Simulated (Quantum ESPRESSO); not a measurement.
Quantum ESPRESSO run on YSF (P4/nmm, 6 atoms in the cell): self-consistent single point.

Level of theory: LDA (PZ), GBRV 1.5 ultrasoft (LDA) pseudopotentials (plane waves; Quantum ESPRESSO 7.5).

```
CELL_PARAMETERS angstrom
      3.76469     0.00000     0.00000
      0.00000     3.76469     0.00000
      0.00000     0.00000     6.81165
ATOMIC_POSITIONS crystal
  Y  0.00000 0.50000 0.22723
  Y  0.50000 0.00000 0.77277
  S  0.00000 0.50000 0.64557
  S  0.50000 0.00000 0.35443
  F  0.00000 0.00000 0.00000
  F  0.50000 0.50000 0.00000
```

Reference input (self-consistent single point, DFT, PBEsol, plane waves, SSSP 1.1.2 efficiency (PBE) pseudopotentials): ecutwfc = 40 Ry; ecutrho = 320 Ry; occupations = fixed; input_dft = pbesol; potentials = {Y: Y_pbe_v1.uspp.F.UPF, S: s_pbe_v1.4.uspp.F.UPF, F: f_pbe_v1.4.uspp.F.UPF}; K_POINTS = automatic 6 6 4 0 0 0; nbnd = 32; conv_thr = 1e-10 Ry. This run's input differs from it in these lines:

```diff
@@ -16,3 +16,2 @@
   nbnd = 32
-  input_dft = 'pbesol'
 /
@@ -22,5 +21,5 @@
 ATOMIC_SPECIES
-Y     88.9058  Y_pbe_v1.uspp.F.UPF
-S     32.0600  s_pbe_v1.4.uspp.F.UPF
-F     18.9984  f_pbe_v1.4.uspp.F.UPF
+Y     88.9058  y_lda_v1.4.uspp.F.UPF
+S     32.0600  s_lda_v1.4.uspp.F.UPF
+F     18.9984  f_lda_v1.4.uspp.F.UPF
 ATOMIC_POSITIONS {alat}
```

Output, abridged:

```
     Self-consistent Calculation

     iteration #  1     ecut=    40.00 Ry     beta= 0.70

     Threshold (ethr) on eigenvalues was too large:
     Diagonalizing with lowered threshold

     total energy              =    -331.78677472 Ry
     estimated scf accuracy    <       0.46436996 Ry

     iteration #  2     ecut=    40.00 Ry     beta= 0.70

     total energy              =    -331.89407719 Ry
     estimated scf accuracy    <       0.48856756 Ry

     iteration #  3     ecut=    40.00 Ry     beta= 0.70

     total energy              =    -331.98989035 Ry
     estimated scf accuracy    <       0.00761266 Ry

   [... 8 blocks of this kind left out ...]

     iteration # 12     ecut=    40.00 Ry     beta= 0.70

     total energy              =    -331.99700999 Ry
     estimated scf accuracy    <          1.1E-10 Ry

     iteration # 13     ecut=    40.00 Ry     beta= 0.70
     End of self-consistent calculation

     highest occupied, lowest unoccupied level (ev):     9.5781   10.7314

!    total energy              =    -331.99700999 Ry
     estimated scf accuracy    <          1.0E-12 Ry

     convergence has been achieved in  13 iterations

     Forces acting on atoms (cartesian axes, Ry/au):

     atom    1 type  1   force =     0.00000000    0.00000000   -0.00707662
     atom    2 type  1   force =     0.00000000    0.00000000    0.00707662
     atom    3 type  2   force =     0.00000000    0.00000000   -0.00302153
     atom    4 type  2   force =     0.00000000    0.00000000    0.00302153
     atom    5 type  3   force =     0.00000000    0.00000000    0.00000000
     atom    6 type  3   force =     0.00000000    0.00000000    0.00000000

     Total force =     0.010882     Total SCF correction =     0.000004

          total   stress  (Ry/bohr**3)                   (kbar)     P=      -59.52
  -0.00040303   0.00000000   0.00000000          -59.29        0.00        0.00
   0.00000000  -0.00040303   0.00000000            0.00      -59.29        0.00
   0.00000000   0.00000000  -0.00040781            0.00        0.00      -59.99

   JOB DONE.
```

The run converged in 13 iterations. Against the reference run the pressure goes from -2.37 to -5.95 GPa, the largest force goes from 0.129 to 0.182 eV/Å and the gap on the mesh goes from 1.191 to 1.153 eV.

The starting cell comes from a database of computed structures (which also holds hypothetical and non-ambient phases and stackings), without a prior relaxation at this level. Its lattice was rescaled by a random factor within 2.5 % of one. With a pressure of about -6 GPa the cell is away from its equilibrium volume at this level.

Cost on one core of a shared machine: roughly 2 min.
